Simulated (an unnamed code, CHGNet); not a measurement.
## Formation enthalpy of CsCl-type TiCo: levels of theory against measurement

Reference value: -0.428 ± 0.009 eV/atom (measured, 298 K, copied from a table, unchecked, no zero-point or thermal correction; as tabulated in Wang et al. (2021), doi:10.1038/s41598-021-94550-5).

```json
[
 {"level (code)": "CHGNet-r²SCAN", "value (eV/atom)": "-0.409"},
 {"level (code)": "LDA (unnamed code)", "value (eV/atom)": "-0.450"},
 {"level (code)": "PBE (unnamed code)", "value (eV/atom)": "-0.381"},
 {"level (code)": "rVV10 (unnamed code)", "value (eV/atom)": "(withheld)"}
]
```

**Question.** Complete the blanks.

**Answer.** 
- rVV10 (unnamed code), value (eV/atom): -0.395

Differences against the reference: CHGNet-r²SCAN +0.019 eV/atom, LDA -0.022 eV/atom, PBE +0.047 eV/atom, rVV10 +0.033 eV/atom.

Once the reference is moved by up to 0.100 eV/atom (a margin picked here for doubts on the reference and the settings, and for temperature and zero-point motion) and values within 0.010 eV/atom count as equal, the nearest can be CHGNet-r²SCAN (+0.019 eV/atom), LDA (-0.022 eV/atom), rVV10 (+0.033 eV/atom) or PBE (+0.047 eV/atom).

The measured value isn't corrected to a static lattice, so vibrations enter the comparison. Each level is taken at its own relaxed cell. The unnamed code's density-functional and Hartree–Fock values are scalar-relativistic unless marked +SOC, with PAW data made under PBE.

Machine-learned potentials (CHGNet-r²SCAN) are trained on DFT data: a solid inside that data is no test of them.

Differences are worked out from the printed values.
